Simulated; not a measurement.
Start from GaN in the zinc blende structure (space group F-43m, No. 216; a = 4.5488 Å).

The same geometry is solved again with PBE+SOC.

Levels (PAW, earlier PAW set): PBE+SOC (420 eV, noncollinear with spin-orbit coupling); PBE (420 eV, scalar-relativistic without spin-orbit coupling).

Base, band edges from the VBM (valence, conduction): X -2.60, 3.35; W -3.50, 6.17; L -0.93, 4.45; Γ 0.00, 1.54; K -2.09, 4.95; U -2.09, 4.95 eV.

Q: Give the band edges at the same high-symmetry points with PBE+SOC, measured from the valence-band maximum at that level.

A: 
```csv
point,valence edge (eV),conduction edge (eV)
Γ,0.00,1.54
X,-2.59,3.34
U,-2.10,4.95
K,-2.10,4.95
L,-0.93,4.45
W,-3.48,6.16
```

The gap is 1.54 eV, direct at Γ.

Single points use the geometry relaxed with PBE. The spin-orbit shifts are approximate. Whether these cells are dynamically stable was not tested. This is not the structure that GaN has at room temperature and ambient pressure.
